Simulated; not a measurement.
BaRuO3 (Pm-3m, No. 221; start mp-1017591), treated with PBEsol (plane waves, PAW).

Numerical settings: plane-wave cutoff 520 eV, 14×14×14 k mesh, Fermi–Dirac smearing 0.05 eV, spin-polarised start, scalar-relativistic PAW data made under PBE.

Cell (relaxed with PBEsol):

BaRuO3 is taken in the cubic space group Pm-3m (No. 221), the cubic perovskite structure, Pearson symbol cP5. Conventional cell: a = 3.976 Å, b = 3.976 Å, c = 3.976 Å, α = 90.00°, β = 90.00°, γ = 90.00°. Ba on 1a sees 12 O at 2.812 Å (cuboctahedral). Ru on 1b is surrounded by 6 O at 1.988 Å (octahedral). O on 3c has 2 Ru at 1.988 Å and 4 Ba at 2.812 Å (octahedral). (Neighbours: up to the widest gap in distance over summed covalent radii, below 1.35, at either atom; cation-cation and far metal-metal contacts left out.)

Task: Estimate the magnetic moment (largest site, within a sphere) that the calculation returns.

Result: 
- magnetic moment (largest site, within a sphere) = 0.79 μB

Note: the order is ferromagnetic, in the five-atom cell; it was assumed, and other orders were not searched for. The run gives a metal.

Moments are spin moments.

Spin–orbit coupling is not included.

Static lattice: no zero-point or thermal effects.

Cost on a shared machine: about 60 core-seconds (a rough figure).

A start named mp-… is a Materials Project structure, which can be a computed phase never made.
